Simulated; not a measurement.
Take Ni$_{2}$Si (space group P6_3/mmc, No. 194; non-magnetic) as the base.

```
CELL_PARAMETERS angstrom
      3.86859     0.00000     0.00000
     -1.93429     3.35029     0.00000
      0.00000     0.00000     4.91668
ATOMIC_POSITIONS crystal
  Si 0.66667 0.33333 0.25000
  Si 0.33333 0.66667 0.75000
  Ni 0.33333 0.66667 0.25000
  Ni 0.66667 0.33333 0.75000
  Ni 0.00000 0.00000 0.50000
  Ni 0.00000 0.00000 0.00000
```

Calculations: PBEsol (plane waves to 420 eV, PAW, no spin-orbit coupling).

Before the change:

```
Item                            Result
-----------------------------  -------
Shortest interatomic distance  2.234 Å
Band gap                          zero
```

Perturbation: a hydrostatic pressure of 0.3 GPa.

### Question
What does the calculation give for the shortest interatomic distance and band gap after the change?

### Answer
The shortest interatomic distance hardly moves (2.234 Å against 2.233 Å); the band gap stays zero.

Load acts through the strain it causes; cell and atoms are relaxed under it. No phonon test of stability was made. Seeded moments were not kept for the base. All final runs are without spin polarisation.

The program is an electronic-structure code.
